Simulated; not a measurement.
## H on the unreconstructed (0001) surface of Ti2AlC (top plane Al), one in a 2x2 cell, started at the site 'hollow Al-Al-Al over C at depth 3.4 Å'

These are r2SCAN, at the PBE geometry (plane waves to 500 eV, PAW) values and carry that method's errors.

Set-up: 37 atoms, 13.7 Å thick at the start under the adsorbate; mesh 5x5x1; 0.1 eV smearing; dipole correction on; single point; on the structure that PBE left; no spin, no spin-orbit, no U, no dispersion correction.

```json
{
  "adsorption energy against ½ H2(g) at the same level": "0.32 eV",
  "work_function_of_the_top_face": "4.20 eV",
  "change_of_the_work_function": "0.002 eV",
  "shift_of_the_top_vacuum_level_against_the_same_slab_when_clean": "-0.004 eV",
  "height_of_the_binding_atom_over_the_top_host_atoms": "1.060 Å",
  "nearest_host_atoms_of_the_binding_atom": "Al at 1.98 Å, Al at 1.98 Å, Al at 1.98 Å",
  "host_atoms_bonded_to_the_adsorbate_at_the_end": "3 Al",
  "cost": "roughly 2.0 core-minutes"
}
```

A negative energy means that adsorption releases energy.
